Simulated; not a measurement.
Consider this model of amorphous Ge22O40. The frame is taken from the quench, at a set temperature of 300 K (mean kinetic temperature of the stretch 302 K), run with the CHGNet potential and a short-range wall. O atoms were pushed apart under 1.9 Å during the dynamics, to hinder bonds among them. The volume is set by the preparation, not predicted. It is a model cell: composition and starting density were chosen by hand, and all elements were melted together. Formal charges leave 8 electrons over. The stretch lasted under a few ps.

```yaml
crystal:
  lattice:
    - [9.77381, 0.00000, 0.00000]
    - [0.00000, 9.77381, 0.00000]
    - [0.00000, 0.00000, 9.77381]
  atoms:
    - { symbol: Ge, position: [0.90244, 0.14374, 0.21833] }
    - { symbol: Ge, position: [0.21606, 0.68120, 0.76851] }
    - { symbol: Ge, position: [0.66543, 0.86415, 0.64346] }
    - { symbol: Ge, position: [0.80600, 0.39641, 0.83124] }
    - { symbol: Ge, position: [0.19674, 0.94810, 0.53073] }
    - { symbol: Ge, position: [0.09963, 0.98691, 0.79366] }
    - { symbol: Ge, position: [0.04753, 0.44889, 0.63815] }
    - { symbol: Ge, position: [0.00529, 0.57388, 0.03152] }
    - { symbol: Ge, position: [0.58443, 0.25388, 0.85879] }
    - { symbol: Ge, position: [0.48566, 0.65375, 0.51202] }
    - { symbol: Ge, position: [0.90107, 0.93090, 0.46038] }
    - { symbol: Ge, position: [0.47380, 0.73697, 0.19138] }
    - { symbol: Ge, position: [0.94610, 0.87766, 0.04591] }
    - { symbol: Ge, position: [0.60655, 0.24575, 0.18526] }
    - { symbol: Ge, position: [0.09833, 0.37671, 0.29818] }
    - { symbol: Ge, position: [0.47758, 0.98580, 0.40739] }
    - { symbol: Ge, position: [0.37194, 0.44358, 0.15831] }
    - { symbol: Ge, position: [0.28191, 0.00106, 0.09894] }
    - { symbol: Ge, position: [0.47438, 0.80870, 0.90100] }
    - { symbol: Ge, position: [0.26273, 0.28594, 0.86434] }
    - { symbol: Ge, position: [0.78697, 0.65106, 0.32205] }
    - { symbol: Ge, position: [0.44727, 0.33573, 0.53193] }
    - { symbol: O, position: [0.33629, 0.39624, 0.98950] }
    - { symbol: O, position: [0.11638, 0.88105, 0.09419] }
    - { symbol: O, position: [0.75646, 0.22901, 0.79654] }
    - { symbol: O, position: [0.87700, 0.46544, 0.67533] }
    - { symbol: O, position: [0.21486, 0.86089, 0.70628] }
    - { symbol: O, position: [0.78380, 0.27878, 0.20117] }
    - { symbol: O, position: [0.18761, 0.12062, 0.90257] }
    - { symbol: O, position: [0.42193, 0.24922, 0.76651] }
    - { symbol: O, position: [0.37988, 0.50924, 0.55285] }
    - { symbol: O, position: [0.96424, 0.89513, 0.86646] }
    - { symbol: O, position: [0.06230, 0.22167, 0.20843] }
    - { symbol: O, position: [0.53747, 0.18335, 0.01857] }
    - { symbol: O, position: [0.87629, 0.70771, 0.06790] }
    - { symbol: O, position: [0.59017, 0.90415, 0.80121] }
    - { symbol: O, position: [0.39334, 0.68081, 0.79720] }
    - { symbol: O, position: [0.85463, 0.87335, 0.62481] }
    - { symbol: O, position: [0.05688, 0.36369, 0.47249] }
    - { symbol: O, position: [0.07539, 0.85276, 0.43657] }
    - { symbol: O, position: [0.88062, 0.09688, 0.39123] }
    - { symbol: O, position: [0.13029, 0.35140, 0.76163] }
    - { symbol: O, position: [0.62739, 0.69053, 0.61174] }
    - { symbol: O, position: [0.55362, 0.64606, 0.34083] }
    - { symbol: O, position: [0.47254, 0.90932, 0.24099] }
    - { symbol: O, position: [0.28081, 0.35799, 0.28715] }
    - { symbol: O, position: [0.78265, 0.82863, 0.34645] }
    - { symbol: O, position: [0.13777, 0.63099, 0.92872] }
    - { symbol: O, position: [0.61284, 0.99431, 0.52549] }
    - { symbol: O, position: [0.56144, 0.74243, 0.04272] }
    - { symbol: O, position: [0.04487, 0.53196, 0.20403] }
    - { symbol: O, position: [0.85423, 0.03024, 0.09006] }
    - { symbol: O, position: [0.40573, 0.81559, 0.49741] }
    - { symbol: O, position: [0.33298, 0.63295, 0.18063] }
    - { symbol: O, position: [0.31604, 0.06240, 0.45767] }
    - { symbol: O, position: [0.11066, 0.61442, 0.64106] }
    - { symbol: O, position: [0.08706, 0.05716, 0.62624] }
    - { symbol: O, position: [0.62631, 0.43757, 0.85953] }
    - { symbol: O, position: [0.92309, 0.43302, 0.96005] }
    - { symbol: O, position: [0.34053, 0.91417, 0.94662] }
    - { symbol: O, position: [0.52605, 0.15499, 0.32002] }
    - { symbol: O, position: [0.54914, 0.42512, 0.17836] }
```

Level of theory: PBE, scalar-relativistic without spin-orbit coupling (plane waves to 420 eV, PAW). Sampling: the zone centre alone; Fermi-Dirac width 0.02 eV; no spin polarisation.

**Question.** What static pressure (without the ions' kinetic part) does the frame have on this sampling and cutoff?

**Answer.** 3.47 GPa

**Question.** Give the DFT forces beside those of the CHGNet potential, and the mean absolute difference of the components.

**Answer.** 
| atom | Fx | Fy | Fz | Fx CHGNet | Fy CHGNet | Fz CHGNet |
|---|---|---|---|---|---|---|
| Ge1 | -0.28 | 0.33 | 0.42 | -0.24 | 0.13 | 0.42 |
| Ge2 | -0.51 | 0.17 | 1.26 | -0.32 | 0.08 | 1.04 |
| Ge3 | 1.14 | 0.62 | -0.27 | 0.95 | 0.51 | -0.26 |
| Ge4 | -0.19 | 2.10 | -1.01 | -0.23 | 1.69 | -0.91 |
| Ge5 | 0.69 | -1.10 | -0.32 | 0.25 | -0.81 | -0.37 |
| Ge6 | 0.55 | 1.26 | 0.84 | 0.47 | 0.91 | 0.48 |
| Ge7 | 0.58 | -1.16 | -1.61 | 0.53 | -0.89 | -1.49 |
| Ge8 | -0.62 | 0.69 | 0.67 | -0.65 | 0.71 | 0.52 |
| Ge9 | -0.75 | 0.83 | 0.41 | -0.56 | 0.94 | 0.21 |
| Ge10 | -1.45 | 0.85 | -0.51 | -0.81 | 0.40 | -0.60 |
| Ge11 | 0.53 | -0.95 | -1.04 | 0.30 | -1.25 | -1.02 |
| Ge12 | 0.02 | -0.65 | 3.07 | -0.03 | -0.67 | 2.56 |
| Ge13 | 0.78 | 0.21 | 0.18 | 0.73 | 0.15 | 0.19 |
| Ge14 | -0.90 | -0.03 | -0.39 | -0.93 | 0.11 | -0.20 |
| Ge15 | -0.02 | 0.55 | -0.47 | 0.01 | 0.51 | -0.33 |
| Ge16 | -0.44 | 0.42 | -0.32 | -0.21 | -0.01 | -0.12 |
| Ge17 | -0.32 | 2.02 | -0.09 | -0.21 | 1.82 | -0.02 |
| Ge18 | -1.67 | 0.83 | 0.43 | -1.40 | 0.29 | 0.40 |
| Ge19 | -0.24 | -0.10 | -1.09 | -0.18 | 0.03 | -0.92 |
| Ge20 | 0.09 | -0.63 | -0.19 | 0.15 | -0.39 | -0.19 |
| Ge21 | -0.17 | -0.74 | -0.15 | -0.08 | -0.94 | -0.13 |
| Ge22 | -0.22 | -0.51 | 0.06 | -0.24 | -0.21 | 0.37 |
| O23 | -0.84 | -0.12 | -0.51 | -0.75 | -0.26 | -0.67 |
| O24 | 0.56 | 0.50 | 0.89 | 0.34 | 0.40 | 0.85 |
| O25 | 0.00 | -2.57 | -0.22 | -0.14 | -1.99 | -0.07 |
| O26 | -1.71 | -0.04 | 0.60 | -1.24 | -0.13 | 0.61 |
| O27 | -0.18 | -0.04 | 0.37 | -0.31 | 0.07 | 0.42 |
| O28 | -0.52 | 0.24 | -0.17 | -0.43 | 0.11 | -0.12 |
| O29 | -0.58 | -0.38 | 0.05 | -0.40 | -0.09 | -0.18 |
| O30 | 0.03 | -0.02 | -0.86 | -0.22 | 0.07 | -0.51 |
| O31 | 0.77 | 0.18 | -0.18 | 0.28 | 0.10 | 0.04 |
| O32 | -0.36 | 0.18 | -0.86 | -0.10 | 0.27 | -0.72 |
| O33 | 0.31 | 0.19 | -0.30 | 0.33 | 0.37 | -0.19 |
| O34 | 0.73 | -0.27 | 0.98 | 0.78 | -0.12 | 0.60 |
| O35 | 0.17 | 0.12 | 0.09 | 0.54 | -0.09 | -0.13 |
| O36 | 0.53 | 0.43 | 0.21 | 0.29 | 0.34 | 0.22 |
| O37 | 0.66 | -0.84 | -0.15 | 0.34 | -0.55 | 0.01 |
| O38 | -1.72 | 0.22 | 0.24 | -1.40 | 0.20 | 0.03 |
| O39 | -0.10 | 0.50 | 0.44 | -0.03 | 0.41 | 0.44 |
| O40 | -0.97 | 0.58 | -0.47 | -0.70 | 0.66 | -0.18 |
| O41 | 0.09 | -0.66 | 0.72 | 0.07 | -0.57 | 0.50 |
| O42 | 0.49 | -0.29 | 0.18 | 0.51 | -0.23 | 0.25 |
| O43 | 1.13 | -0.84 | 0.40 | 0.87 | -0.43 | 0.44 |
| O44 | 1.31 | 0.00 | -0.94 | 0.77 | 0.11 | -0.52 |
| O45 | -0.17 | -0.21 | -0.44 | -0.01 | 0.13 | -0.12 |
| O46 | 0.20 | 0.17 | 0.48 | -0.03 | 0.18 | 0.27 |
| O47 | 0.97 | 0.84 | 0.46 | 0.66 | 1.37 | 0.47 |
| O48 | 0.84 | 0.44 | -0.77 | 0.65 | 0.36 | -0.73 |
| O49 | 0.68 | 0.08 | 0.54 | 0.60 | -0.07 | 0.57 |
| O50 | 1.81 | -0.45 | -1.39 | 1.40 | -0.32 | -1.36 |
| O51 | 0.47 | -1.05 | 0.92 | 0.28 | -0.96 | 0.76 |
| O52 | -0.28 | -0.89 | -0.20 | -0.19 | -0.65 | -0.14 |
| O53 | -1.28 | 0.49 | 0.02 | -0.92 | 0.59 | -0.09 |
| O54 | -0.98 | -1.90 | -0.41 | -0.68 | -1.84 | -0.35 |
| O55 | 0.27 | 0.16 | 0.04 | -0.01 | -0.01 | 0.17 |
| O56 | 0.67 | 0.83 | -0.73 | 0.49 | 0.59 | -0.42 |
| O57 | -1.04 | 1.32 | 0.26 | -0.49 | 0.86 | 0.38 |
| O58 | 0.45 | 0.01 | 0.18 | 0.43 | -0.33 | 0.29 |
| O59 | -0.16 | -0.73 | 0.36 | -0.09 | -0.53 | 0.32 |
| O60 | 0.45 | -0.51 | -0.13 | 0.44 | -0.47 | -0.50 |
| O61 | 0.29 | 0.45 | -0.11 | 0.51 | 0.28 | -0.48 |
| O62 | 0.46 | -1.12 | 0.52 | 0.26 | -0.96 | 0.21 |
(forces in eV/Å)
Mean absolute difference 0.177 eV/Å against an r.m.s. DFT component of 0.76 eV/Å.
